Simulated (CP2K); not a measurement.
Sensitivity of a calculation on Sr4IrN4 (P-1, 18 atoms in the cell) to its settings

```
CELL_PARAMETERS angstrom
      6.33157     0.00000     0.00000
      1.69469     6.12602     0.00000
      1.53216     2.85628     8.58294
ATOMIC_POSITIONS crystal
  Sr 0.79371 0.56628 0.14878
  Sr 0.20629 0.43372 0.85122
  Sr 0.70886 0.16412 0.98504
  Sr 0.29114 0.83588 0.01496
  Sr 0.74890 0.43206 0.59517
  Sr 0.25110 0.56794 0.40483
  Sr 0.22264 0.97170 0.62203
  Sr 0.77736 0.02830 0.37797
  Ir 0.72701 0.82707 0.76372
  Ir 0.27299 0.17293 0.23628
  N  0.98213 0.68832 0.61685
  N  0.01787 0.31168 0.38315
  N  0.96970 0.84739 0.87559
  N  0.03030 0.15261 0.12441
  N  0.53089 0.62932 0.78736
  N  0.46911 0.37068 0.21264
  N  0.49450 0.89250 0.22990
  N  0.50550 0.10750 0.77010
```

Base run A: LDA (Pade form), GPW, DZVP-MOLOPT-SR-GTH basis, GTH-PADE potentials (GTH_POTENTIALS) (CP2K), self-consistent single point.

Its settings: CUTOFF = 500 Ry; REL_CUTOFF = 50 Ry; SMEAR/METHOD = FERMI_DIRAC; ELECTRONIC_TEMPERATURE = 1160.45 K; KPOINTS/SCHEME = MONKHORST-PACK 3 4 3; GAMMA_CENTERED = T; XC_FUNCTIONAL = PADE; Sr/BASIS_SET = DZVP-MOLOPT-SR-GTH; Sr/POTENTIAL = GTH-PADE-q10; Ir/BASIS_SET = DZVP-MOLOPT-SR-GTH; Ir/POTENTIAL = GTH-PADE-q17; N/BASIS_SET = DZVP-MOLOPT-SR-GTH; N/POTENTIAL = GTH-PADE-q5; METHOD = GPW; EPS_DEFAULT = 1e-10; NGRIDS = 5; SCF_GUESS = ATOMIC; EPS_SCF = 1e-07; MAX_SCF = 100; ADDED_MOS = 25.

The starting cell comes from a database of computed structures (which also holds hypothetical and non-ambient phases and stackings), without a prior relaxation at this level. Spin polarisation is off. Values carry the incompleteness of an atom-centred basis. In the base run, with a pressure of about -8 GPa the cell is away from its equilibrium volume at this level. In the base run, forces exceed 1 eV/Å. Without a gap this mesh is coarse (it stands for a supercell whose shortest vector is 19 Å).

ΔF is the free energy per atom less that of run A. A dash stands where there is no value to compare (another energy zero or no entropy term, no result, no spin, no clean gap, or a mesh too coarse for one). Total energies depend on the potentials, the functional and any Hubbard or dispersion term, so they are compared only between runs that share all of them.

```tsv
run	change	ΔF (meV/atom)	pressure (GPa)	largest force (eV/Å)	basis size	ending
A	base	0.00	-7.98	1.059	268	converged
B	EPS_SCF: 1e-07 → 0.01	0.75	-8.01	0.935	268	converged
C	ADDED_MOS: 25 → 64	0.00	-7.98	1.059	268	converged
D	SMEAR/METHOD: FERMI_DIRAC → METHFESSEL_PAXTON; ELECTRONIC_TEMPERATURE: 1160.45 K → default; SIGMA: default → 0.05 eV	8.6	-8.05	1.105	268	converged
E	MIXING/BETA: 1.5 1/bohr → 0.3 1/bohr	0.00	-7.98	1.059	268	converged
F	ADDED_MOS: 25 → 15; Sr/BASIS_SET: DZVP-MOLOPT-SR-GTH → SZV-MOLOPT-SR-GTH; Ir/BASIS_SET: DZVP-MOLOPT-SR-GTH → SZV-MOLOPT-SR-GTH; N/BASIS_SET: DZVP-MOLOPT-SR-GTH → SZV-MOLOPT-SR-GTH	4406.3	23.32	1.077	92	converged
G	KPOINTS/SYMMETRY: default → T; SYMMETRY_BACKEND: default → SPGLIB	0.00	-7.98	1.059	268	converged
H	MIXING/METHOD: BROYDEN_MIXING → MULTISECANT_MIXING	–	–	–	268	not converged
```

Run D against A: The free energy goes up by 8.6 meV/atom, the pressure hardly changes (-7.98 to -8.05 GPa) and the largest force goes from 1.059 to 1.105 eV/Å.

Run B against A: The free energy hardly moves (within 1 meV/atom), the pressure moves little (-7.98 to -8.01 GPa) and the largest force goes from 1.059 to 0.935 eV/Å.
